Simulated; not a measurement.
The parent structure is BeS in the zinc blende structure (space group F-43m, No. 216; a = 4.8760 Å). Axes: x, y, z lie along the cube axes.

Perturbation: uniaxial strain ε_yy = +3.66 %, all other strain components held at zero, atoms relaxed at fixed cell.

Levels (PAW): PBE (420 eV, scalar-relativistic without spin-orbit coupling); r2SCAN (500 eV, no spin-orbit coupling).

The geometry is relaxed with PBE.

| Item | Value |
|---|---|
| PBE band gap | 3.07 eV |
| PBE pressure | -3.13 GPa |
| PBE electron mass | 0.83 mₑ along k, 0.30 mₑ across (at X) |

Question: Predict the band gap, pressure and electron mass from r2SCAN.

Answer: The band gap goes up by 0.45 eV (3.07 eV → 3.52 eV); the pressure shrinks by 0.54 GPa, from -3.13 GPa to -3.67 GPa; the electron mass changes from 0.83 mₑ along k, 0.30 mₑ across (at X) to 0.78 mₑ along k, 0.30 mₑ across (at X).

Single points use the geometry relaxed with PBE. Their cutoffs differ, which shifts pressures a little. Effective masses come from finite differences of ±0.01 Å⁻¹. Along k means along the line from Γ to the band edge. Whether these cells are dynamically stable was not tested.
